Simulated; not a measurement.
## PbTiO3, carrier doping

The parent structure is PbTiO3 in the cubic perovskite structure (space group Pm-3m, No. 221; a = 3.966 Å).

Carriers are added at fixed cell with a uniform background; the Fermi–Dirac width is that of 300 K.

Method: PBE, spin-orbit coupling left out.

Notes on the quantities. Fermi level from band edge: Fermi level relative to the doped band's edge (positive inside the band; to 0.05 eV).

```tsv
electron density (10^21 cm⁻³)	Fermi level from band edge (eV)
2	0.15
3	?
5	0.25
10	0.50
```

Task: Fit E_F = C n^s, fitted as a line in log–log form (a parabolic band gives s = 2/3) to the rows shown and predict the withheld row.

Result: Least squares on the printed values gives C = 0.09 eV, s = 0.74 (largest residual 0.03 eV); this predicts 0.19 eV, and the run gives 0.15 eV, in agreement.

Charged cell with a jellium background: band edges are those of the host's band count, energies are not comparable with the neutral cell, and many-body gap narrowing is missing. Stability against distortions was not tested. All final runs are without spin polarisation. Many cubic perovskites are stable only at high temperature; tilts and polar distortions were not tested. This is not the structure that PbTiO3 has at room temperature and ambient pressure.
